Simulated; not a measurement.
The structure below was relaxed with DFT with r2SCAN+rVV10, PAW potentials and a 500 eV plane-wave cutoff, scalar-relativistic without spin-orbit coupling, earlier PAW set.

Space group R-3, hexagonal axes (No. 148); a = b = 5.544 Å, c = 13.389 Å, α = β = 90.00°, γ = 120.00°

```json
[
 {"atom": "Sc", "site": "6c", "symmetry": "3.", "x": "0.0000", "y": "0.0000", "z": "0.3296"},
 {"atom": "F", "site": "18f", "symmetry": "1", "x": "0.0487", "y": "0.3378", "z": "0.2549"}
]
```

### Question
Write out a cell with all atoms.

### Answer
```
ScF3
1.0
    5.54447     0.00000     0.00000
   -2.77223     4.80165     0.00000
    0.00000     0.00000    13.38901
Sc F
6 18
Direct
  0.33333   0.66667   0.99631
  0.33333   0.66667   0.33702
  0.00000   0.00000   0.32965
  0.00000   0.00000   0.67035
  0.66667   0.33333   0.66298
  0.66667   0.33333   0.00369
  0.61796   0.99552   0.07841
  0.04870   0.33782   0.25492
  0.00448   0.62245   0.07841
  0.66218   0.71089   0.25492
  0.37755   0.38204   0.07841
  0.28911   0.95130   0.25492
  0.28463   0.32885   0.41175
  0.71537   0.67115   0.58825
  0.67115   0.95578   0.41175
  0.32885   0.04422   0.58825
  0.04422   0.71537   0.41175
  0.95578   0.28463   0.58825
  0.95130   0.66218   0.74508
  0.38204   0.00448   0.92159
  0.33782   0.28911   0.74508
  0.99552   0.37755   0.92159
  0.71089   0.04870   0.74508
  0.62245   0.61796   0.92159
```
This is the conventional cell.

No phonon test of stability was made. The final runs are not spin-polarised. The cell was made from ScCl3 by this change: Cl → F; the result is a hypothetical phase, not in the database extracts checked.
